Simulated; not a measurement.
```xyz
11
Lattice="2.7777 0.0000 0.0000 -1.3889 2.4056 0.0000 0.0000 0.0000 25.3278" Properties=species:S:1:pos:R:3 pbc="T T T"
Pd     0.0000     0.0000    -0.0180
Pd     0.0000     1.6037     2.2790
Pd     0.0000     0.0000     4.5886
Pd     0.0000     1.6037     6.8976
Pd     0.0000     0.0000     9.2068
Pd     0.0000     1.6037    11.5160
Pd     0.0000     0.0000    13.8252
Pd     0.0000     1.6037    16.1342
Pd     0.0000     0.0000    18.4438
Pd     0.0000     1.6037    20.7408
Pd     0.0000     3.2074    23.0253
```

Level of theory: PBE (plane waves to 420 eV, PAW). Scalar-relativistic, without spin–orbit coupling. Its k-point mesh 27×27×4, Fermi–Dirac width 0.1 eV.

This stack holds a planar fault. Which, and at what energy?

1 × E fault in 2H of Pd (in a parent form that need not be the stable one), layers chhhhhhhhcc; about -245 mJ/m² each.
